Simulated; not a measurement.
The parent structure is SnO in the litharge type structure (space group P4/nmm, No. 129; a = 3.770 Å, c = 4.560 Å; layered, stacked along the Cartesian z axis).

Structures relaxed with PBEsol-D3(BJ)/PAW, no spin-orbit coupling.

Base:

Simulated powder pattern, Mo Kα, λ = 0.71073 Å (kinematic, ideal powder, no thermal factors, no anomalous dispersion; the 8 strongest lines at most, above 2 %, up to 2θ = 40°):

```
2θ (°)  I/Imax (%)    hkl
------  ----------  -----
14.05          100  (101)
15.32           30  (110)
21.73           20  (200)
23.67           30  (112)
25.97           37  (211)
29.20           13  (103)
36.70           12  (213)
39.31           11  (312)
```

It is then changed as follows: Si replaces 25.0 % of the Sn, ordered in a cell of 8 atoms (starting symmetry P4mm) and fully relaxed.

Starting cell:

```xyz
8
Lattice="-3.6517 0.0000 0.0000 0.0000 -3.6517 0.0000 0.0000 0.0000 8.8334" Properties=species:S:1:pos:R:3 pbc="T T T"
Si    -1.8259     0.0000     1.1196
Sn    -1.8259     0.0000     5.5363
Sn     0.0000    -1.8259     3.2972
Sn     0.0000    -1.8259     7.7139
O      0.0000     0.0000     0.0000
O      0.0000     0.0000     4.4167
O     -1.8259    -1.8259     0.0000
O     -1.8259    -1.8259     4.4167
```

Q: Where do the lines fall after the change?

A: 
Simulated powder pattern, Mo Kα, λ = 0.71073 Å (kinematic, ideal powder, no thermal factors, no anomalous dispersion; the 8 strongest lines at most, above 2 %, up to 2θ = 40°):

| 2θ (°) | I/Imax (%) | hkl |
|---|---|---|
| 12.11 | 12 | (101) |
| 14.54 | 100 | (102) |
| 15.84 | 28 | (110) |
| 22.47 | 21 | (200) |
| 24.51 | 29 | (114) |
| 26.87 | 36 | (212) |
| 29.32 | 10 | (204) |
| 30.27 | 11 | (106) |

The indices refer to each structure's own conventional cell; one index is shown for lines that coincide. The space group is now P4mm (No. 99).

Each cell is one ordered arrangement of few atoms, which overstates ordering effects compared with a random alloy. No phonon test of stability was made. All final runs are without spin polarisation. The D3 term's C6 switches between coordination references near this geometry, which can add small steps to energies.
